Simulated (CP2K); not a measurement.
Input and output of a self-consistent single point for HfB2 (P6/mmm, 3 atoms in the cell) (CP2K).

Level of theory: PBE, GPW, DZVP-MOLOPT-SR-GTH basis, GTH-PBE potentials (GTH_POTENTIALS) (CP2K).

The change in words: lattice scaled by 0.98. Reference geometry:
```
CELL_PARAMETERS angstrom
      3.17967     0.00000     0.00000
     -1.58984     2.75367     0.00000
      0.00000     0.00000     3.53140
ATOMIC_POSITIONS crystal
  Hf 0.00000 0.00000 0.00000
  B  0.33333 0.66667 0.50000
  B  0.66667 0.33333 0.50000
```

Reference input (self-consistent single point, DFT PBE, GPW, DZVP-MOLOPT-SR-GTH basis, GTH-PBE potentials (GTH_POTENTIALS)): CUTOFF = 500 Ry; REL_CUTOFF = 50 Ry; SMEAR/METHOD = FERMI_DIRAC; ELECTRONIC_TEMPERATURE = 1160.45 K; KPOINTS/SCHEME = MONKHORST-PACK 8 8 6; GAMMA_CENTERED = T; XC_FUNCTIONAL = PBE; Hf/BASIS_SET = DZVP-MOLOPT-SR-GTH-q12; Hf/POTENTIAL = GTH-PBE-q12; B/BASIS_SET = DZVP-MOLOPT-SR-GTH-q3; B/POTENTIAL = GTH-PBE-q3; METHOD = GPW. This run's input differs from it in these lines:

```diff
@@ -64,4 +64,4 @@
     &CELL
-      ABC 3.17967000 3.17967000 3.53139800
-      ALPHA_BETA_GAMMA 90.00000000 90.00000000 119.99999996
+      ABC 3.11607700 3.11607602 3.46077000
+      ALPHA_BETA_GAMMA 90.00000000 90.00000000 119.99999978
       PERIODIC XYZ
```

Output, abridged:

```
 SCF WAVEFUNCTION OPTIMIZATION

  Step     Update method      Time    Convergence         Total energy    Change
     1 NoMix/Diag. 0.30E+00      -     1.82701889       -55.8170028623 -5.58E+01
     2 Broy./Diag. 0.30E+00      -     0.07679908       -55.4114134885  4.06E-01
     3 Broy./Diag. 0.30E+00      -     0.24669392       -55.2947453286  1.17E-01
     4 Broy./Diag. 0.30E+00      -     0.02858697       -55.0811028572  2.14E-01
     5 Broy./Diag. 0.30E+00      -     0.02017412       -55.0615802253  1.95E-02
     6 Broy./Diag. 0.30E+00      -     0.00285779       -55.0374077352  2.42E-02
   [... 7 lines left out ...]
    14 Broy./Diag. 0.30E+00      -     0.00000118       -55.0290260531 -4.77E-06
    15 Broy./Diag. 0.30E+00      -     0.00000026       -55.0290252511  8.02E-07
    16 Broy./Diag. 0.30E+00      -     0.00000058       -55.0290249982  2.53E-07
    17 Broy./Diag. 0.30E+00      -     0.00000001       -55.0290249717  2.65E-08
  *** SCF run converged in    17 steps ***

  Overlap energy of the core charge distribution:               0.00000007770093
  Self energy of the core charge distribution:                -84.65753870924442
  Core Hamiltonian energy:                                     19.76247937164835
  Hartree energy:                                              18.28305355181964
  Exchange-correlation energy:                                 -8.41667575997184
  Electronic entropic energy:                                  -0.00034350367654
  Fermi energy:                                                 0.47174825277617

  Total energy:                                               -55.02902497172975
  Total energy (extrapolated to T->0):                        -55.02885321989148

                     Mulliken Population Analysis

   [... lines left out ...]

 STRESS| Analytical stress tensor [bar]
 STRESS|                        x                   y                   z
 STRESS|      x        5.97718571736E+04  -1.49630613803E+00   3.62972934158E-08
 STRESS|      y       -1.49630613803E+00   5.97726864683E+04  -1.31887097390E-09
 STRESS|      z        3.62972934158E-08  -1.31887097390E-09   3.61289172659E+04
 STRESS| 1/3 Trace                                             5.18911536359E+04
```

The run converged in 17 iterations. Against the reference run the free energy falls by 9.5 meV/atom and the pressure goes from -9.50 to 5.19 GPa.

The starting cell comes from a database of computed structures (which also holds hypothetical and non-ambient phases and stackings), without a prior relaxation at this level. Its lattice was rescaled by a random factor within 2.5 % of one. For this run, on top of that: lattice scaled by 0.98. Values carry the incompleteness of an atom-centred basis. With a pressure of about 5 GPa the cell is away from its equilibrium volume at this level.

Cost on one core of a shared machine: roughly 70 s.
